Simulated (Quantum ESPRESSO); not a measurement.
## Input and output of a self-consistent single point for NiSi₂ (P1, 3 atoms in the cell) (Quantum ESPRESSO)

Level of theory: PBE, PSlibrary PAW (PBE) pseudopotentials (plane waves; Quantum ESPRESSO 7.5).

This input was run:

```fortran
&control
   calculation = 'scf'
   prefix = 'pwscf'
   outdir = './tmp'
   pseudo_dir = './'
   tprnfor = .true.
   tstress = .true.
/
&system
   ibrav = 0
   nat = 3
   ntyp = 2
   ecutwfc = 50
   ecutrho = 300
   occupations = 'smearing'
   smearing = 'mp'
   degauss = 0.0073499
/
&electrons
   conv_thr = 1.0d-9
/
ATOMIC_SPECIES
Si    28.0850  Si.pbe-n-kjpaw_psl.1.0.0.UPF
Ni    58.6934  Ni.pbe-n-kjpaw_psl.1.0.0.UPF
ATOMIC_POSITIONS angstrom
Si    1.36418289    1.33276703    1.35785049
Si    4.04183805    4.05501951    4.06165217
Ni    0.00397905    0.02221346   -0.00950267
K_POINTS automatic
7 7 7  0 0 0
CELL_PARAMETERS angstrom
   0.00000000     2.70500000     2.70500000
   2.70500000     0.00000000     2.70500000
   2.70500000     2.70500000     0.00000000
```

The program printed (abridged):

```
     file Si.pbe-n-kjpaw_psl.1.0.0.UPF: wavefunction(s)  3S 3P renormalized
     file Ni.pbe-n-kjpaw_psl.1.0.0.UPF: wavefunction(s)  4S 3D renormalized
     G-vector sticks info
     --------------------
     sticks:   dense  smooth     PW     G-vecs:    dense   smooth      PW
     Sum        1069     721    211                23409    12675    2109

     bravais-lattice index     =            0
     lattice parameter (alat)  =       7.2290  a.u.
     unit-cell volume          =     267.1335 (a.u.)^3
     number of atoms/cell      =            3
     number of atomic types    =            2
     number of electrons       =        18.00
     number of Kohn-Sham states=           13
     kinetic-energy cutoff     =      50.0000  Ry
     charge density cutoff     =     300.0000  Ry
     scf convergence threshold =      1.0E-09
     mixing beta               =       0.7000
     number of iterations used =            8  plain     mixing
     Exchange-correlation= SLA  PW   PBX  PBC
                           (   1   4   3   4   0   0   0)

     crystal axes: (cart. coord. in units of alat)
               a(1) = (   0.000000   0.707107   0.707107 )
               a(2) = (   0.707107   0.000000   0.707107 )
               a(3) = (   0.707107   0.707107   0.000000 )

     reciprocal axes: (cart. coord. in units 2 pi/alat)
               b(1) = ( -0.707107  0.707107  0.707107 )
               b(2) = (  0.707107 -0.707107  0.707107 )
               b(3) = (  0.707107  0.707107 -0.707107 )

     ./Si.pbe-n-kjpaw_psl.1.0.0.UPF
     Pseudo is Projector augmented-wave + core cor, Zval =  4.0
     Shape of augmentation charge: PSQ
     Using radial grid of 1141 points,  6 beta functions with:
     Q(r) pseudized with 0 coefficients

     ./Ni.pbe-n-kjpaw_psl.1.0.0.UPF
     Pseudo is Projector augmented-wave + core cor, Zval = 10.0
     Shape of augmentation charge: PSQ
     Using radial grid of 1195 points,  6 beta functions with:
     Q(r) pseudized with 0 coefficients

     atomic species   valence    mass     pseudopotential
     Si                4.00    28.08500     Si( 1.00)
     Ni               10.00    58.69340     Ni( 1.00)

     No symmetry found

   Cartesian axes

     site n.     atom                  positions (alat units)
         1        Si     tau(   1) = (   0.3566074   0.3483950   0.3549520  )
         2        Si     tau(   2) = (   1.0565660   1.0600118   1.0617456  )
         3        Ni     tau(   3) = (   0.0010402   0.0058068  -0.0024841  )

     number of k points=   172  Methfessel-Paxton smearing, width (Ry)=  0.0073

     Number of k-points >= 100: set verbosity='high' to print them.

     Dense  grid:    23409 G-vectors     FFT dimensions: (  40,  40,  40)

     Smooth grid:    12675 G-vectors     FFT dimensions: (  36,  36,  36)

     Initial potential from superposition of free atoms

     starting charge      17.9987, renormalised to      18.0000

     Self-consistent Calculation

     iteration #  1     ecut=    50.00 Ry     beta= 0.70
     Davidson diagonalization with overlap
     ethr =  1.00E-02,  avg # of iterations =  3.3

     total energy              =    -278.99182560 Ry
     estimated scf accuracy    <       0.36506227 Ry

     iteration #  2     ecut=    50.00 Ry     beta= 0.70
     Davidson diagonalization with overlap
     ethr =  2.03E-03,  avg # of iterations =  5.1

     total energy              =    -278.23664764 Ry
     estimated scf accuracy    <      10.22823269 Ry

     iteration #  3     ecut=    50.00 Ry     beta= 0.70
     Davidson diagonalization with overlap
     ethr =  2.03E-03,  avg # of iterations =  3.7

     total energy              =    -279.23253261 Ry
     estimated scf accuracy    <       0.01317248 Ry

   [... 6 blocks of this kind left out ...]

     iteration # 10     ecut=    50.00 Ry     beta= 0.70
     Davidson diagonalization with overlap
     ethr =  2.16E-11,  avg # of iterations =  4.0

     total energy              =    -279.23706804 Ry
     estimated scf accuracy    <          1.0E-09 Ry

     iteration # 11     ecut=    50.00 Ry     beta= 0.70
     Davidson diagonalization with overlap
     ethr =  5.58E-12,  avg # of iterations =  1.4

     End of self-consistent calculation

     Number of k-points >= 100: set verbosity='high' to print the bands.

     the Fermi energy is    11.9380 ev

!    total energy              =    -279.23706804 Ry
     estimated scf accuracy    <          1.1E-11 Ry
     smearing contrib. (-TS)   =      -0.00015469 Ry
     internal energy E=F+TS    =    -279.23691335 Ry

     The total energy is F=E-TS. E is the sum of the following terms:
     one-electron contribution =     -25.98869861 Ry
     hartree contribution      =      32.40407295 Ry
     xc contribution           =     -54.26391550 Ry
     ewald contribution        =     -75.15078176 Ry
     one-center paw contrib.   =    -156.23759042 Ry

     convergence has been achieved in  11 iterations

     Forces acting on atoms (cartesian axes, Ry/au):

     atom    1 type  1   force =    -0.00538569    0.01062948   -0.00334299
     atom    2 type  1   force =     0.00757292    0.00304990   -0.00300131
     atom    3 type  2   force =    -0.00218723   -0.01367938    0.00634431

     Total force =     0.021471     Total SCF correction =     0.000000

          total   stress  (Ry/bohr**3)                   (kbar)     P=       25.04
   0.00017332  -0.00000164   0.00003603           25.50       -0.24        5.30
  -0.00000164   0.00016724  -0.00006397           -0.24       24.60       -9.41
   0.00003603  -0.00006397   0.00017016            5.30       -9.41       25.03

   JOB DONE.
```

The run converged in 11 iterations.

The starting cell has typed, rounded lattice constants, without a prior relaxation at this level. Its atoms were displaced at random from the sites of space group no. 225. Spin polarisation is off.

Cost on one core of a shared machine: roughly 2 min.
